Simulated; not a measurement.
The reference is Mo in the bcc (W type) structure (space group Im-3m, No. 229; a = 3.1506 Å).

The other end (x = 1) is Cr in the bcc (W type) structure (space group Im-3m, No. 229; non-magnetic): 11.32 Å³/atom, gap zero.

All numbers come from Kohn–Sham DFT with the r2SCAN functional, run with PAW and 500 eV plane waves, scalar-relativistic without spin-orbit coupling.

Before the change:

```
Quantity            Value
---------------  --------
Volume per atom  15.64 Å³
Band gap             zero
```

One thing is altered: Cr replaces 33.3 % of the Mo, ordered in a cell of 3 atoms (starting symmetry P-3m1) and fully relaxed.

Tabulated Pauling electronegativity and covalent radius: Mo 2.16, 1.54 Å; Cr 1.66, 1.39 Å.

Starting cell:

```xyz
3
Lattice="-1.5255 1.5255 1.5255 -3.0509 -3.0509 0.0000 3.0509 0.0000 3.0509" Properties=species:S:1:pos:R:3 pbc="T T T"
Mo     0.0000     0.0000     0.0000
Cr     0.0000     0.0000     3.0509
Mo    -1.5255    -1.5255     1.5255
```

Q: Predict the new mixing energy, volume per atom and band gap.

A: The mixing energy is +0.09 eV/atom (to 0.01 eV only: unlike meshes or grids); the volume per atom drops by 1.315 Å³ (15.64 Å³ → 14.32 Å³); the band gap is still zero.

Each cell is one ordered arrangement of few atoms, which overstates ordering effects compared with a random alloy. No phonon test of stability was made. Starting moments died away, wholly or in part, for x(Cr) = 0.333, 3 atoms, P-3m1 and Mo → Cr; another magnetic solution may exist. The final runs are not spin-polarised. Real Cr is antiferromagnetic at low temperature and ambient pressure, an order that this cell doesn't hold.
